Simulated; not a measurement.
Start from PbSe in the rock salt structure (space group Fm-3m, No. 225; a = 6.218 Å). Axes: x, y, z lie along the cube axes.

(Cell as relaxed with PBE.)

Levels (PAW, earlier PAW set): PBE (420 eV, no spin-orbit coupling); r2SCAN (500 eV, scalar-relativistic without spin-orbit coupling).

Each level relaxes its own structure.

```
base                      PBE    r2SCAN
-------------------  --------  --------
volume per atom      30.05 Å³  29.47 Å³
lattice parameter a   6.218 Å   6.178 Å
band gap              0.44 eV   0.67 eV
```

One thing is altered: a pure shear with ε_yz = ε_zy = 0.0095, atoms relaxed at fixed cell.

| quantity | PBE | r2SCAN |
|---|---|---|
| smallest direct gap | 0.43 eV | 0.66 eV |
| band gap | 0.36 eV | 0.58 eV |
| stress (xx, yy, zz, yz, xz, xy; compression positive) | (-0.01, -0.01, -0.01, -0.33, 0.00, 0.00) GPa | (-0.01, -0.01, -0.01, -0.35, 0.00, 0.00) GPa |

PBE's smallest direct gap lies 0.23 eV below r2SCAN's; PBE's band gap lies 0.22 eV below r2SCAN's. Neither level is exact; r2SCAN is the comparison here, not a measurement.

Spin-orbit coupling, missing from the scalar runs, can matter with Pb. The cells carry an imposed strain or load. No phonon test of stability was made.
